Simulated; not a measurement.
O on the (111) surface of silicon (2x2 Si adatom at T4; a constructed slab, bottom: 4 F on 4 bottom sites), one in a cell of 52 Å², energies for each. Energies are against ½ O2(g), without zero-point or thermal terms; each row is named by its start (#2, #3: further inequivalent places of a kind).

Method: PBE (plane waves to 420 eV, PAW).

Slab: 38 atoms, 13.0 Å thick at the start with caps and adatoms under the adsorbate (thin: gaps and levels are the slab's own); k 3x3x1, smearing 0.01 eV, dipole-corrected; 20 atoms held, the rest relaxed; each run with such symmetry as its start has; spin-polarised, no spin-orbit, no U, no dispersion correction.

A negative adsorption energy means that the adsorbate is more stable on the surface than in its reference. Starts that drift may end in the same place. Heights count from the host atoms within 0.3 Å of the top one.

```csv
starting site,E_ads (eV),height (Å),nearest host atom (Å),bonded to,change of the vacuum step (eV),lateral drift (Å),moment (μB)
top Si (the adsorbate broke or entered a bond of the host),-2.19,1.54,Si 1.54,Si,2.49,0.0,0.0
top Si #2,-2.46,0.71,Si 1.56,Si,1.32,0.0,0.0
over Si at depth 1.3 Å,-3.67,0.18,Si 1.69,2 Si,0.05,0.7,0.0
bridge Si-Si (span 4.5 Å) (the adsorbate broke or entered a bond of the host),-3.52,0.07,Si 1.68,2 Si,0.00,1.2,0.0
```
